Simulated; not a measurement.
This input is the reference run, MgSe in the rock salt structure (space group Fm-3m, No. 225), computed with LDA (PAW, scalar-relativistic without spin-orbit coupling):

Input:
```yaml
crystal:
  lattice:
    - [0, 2.6956496778, 2.6956496778]
    - [2.6956496778, 0, 2.6956496778]
    - [2.6956496778, 2.6956496778, 0]
  atoms:
    - { symbol: Mg, position: [0, 0, 0] }
    - { symbol: Se, position: [0.5, 0.5, 0.5] }
basis: { ecutwfc: 420, ecutrho_ratio: 4, xc_grid: 2, fft_grid_basis: typed }
kpoints: { mp_grid: { grid: [11, 11, 11] } }
hamiltonian:
  xc: lda
  dispersion: none
  pseudopotentials: { kind: paw }
scf: { occupations: { method: fermi_dirac, width: 0.05 }, convergence: { dr2_threshold: 0.0000000002 } }
output: { forces: true, stress: true }
checkpoint: { write: state.ck, write_every: 1000 }
```

Task: Write the input for this change: a pure shear with ε_xy = ε_yx = 0.0057; the atoms relax in the strained cell.

Result: 
Input:
```yaml
crystal:
  lattice:
    - [0.0153652032, 2.6956496778, 2.6956496778]
    - [2.6956496778, 0.0153652032, 2.6956496778]
    - [2.711014881, 2.711014881, 0]
  atoms:
    - { symbol: Mg, position: [0, 0, 0] }
    - { symbol: Se, position: [0.5, 0.5, 0.5] }
basis: { ecutwfc: 420, ecutrho_ratio: 4, xc_grid: 2, fft_grid_basis: typed }
kpoints: { mp_grid: { grid: [11, 11, 11] } }
hamiltonian:
  xc: lda
  dispersion: none
  pseudopotentials: { kind: paw }
scf: { occupations: { method: fermi_dirac, width: 0.05 }, convergence: { dr2_threshold: 0.0000000002 } }
relax: { f_tol: 0.005, max_steps: 50 }
output: { forces: true, stress: true }
checkpoint: { write: state.ck, write_every: 1000 }
```
This is the input that was run.

No phonon test of stability was made.
